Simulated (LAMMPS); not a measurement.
MD of CdTe (zinc blende) at zero pressure, 4096 atoms, as a liquid; each row is its own run.

Level of theory: classical MD, pair style sw, file CdTe.sw; code LAMMPS.

| T (K) | D(Te) (cm²/s) |
|---|---|
| 1080 | 1.95e-5 |
| 1220 | 3.64e-5 |
| 1350 | 5.86e-5 |
| 1490 | 8.48e-5 |
| 1690 | 0.000122 |
| 2160 | 0.000223 |

Problem. Fit an Arrhenius law, ln y = a + b / x, to these rows (x is the first column, y the second) and predict the run at x = 1890.

Solution. Least squares gives a = -5.9075 and b = -5261. The slope times kB gives an activation energy of 0.45 eV. At x = 1890 the fit predicts 0.000168 cm²/s. The run itself gave (1.67 ± 0.03) × 10^-4 cm²/s, so the fit is 0.6 % high, within the run's error.

Caution: the real compound melts congruently only under the pressure of its own vapour and loses its more volatile element when open.

Caution (rows 1080; 1220; 1350): this liquid lies under the melting point of about 1360 K that CdTe.sw gives, so it is undercooled, at 1350 K only barely.

Caution (row 1220): enthalpy drifts during the constant-pressure average: a transition or slow ageing; fluctuation values are void.

Errors of D are the spread over four groups of atoms in one short run; a floor of about 5 %, a picked value, is safer.
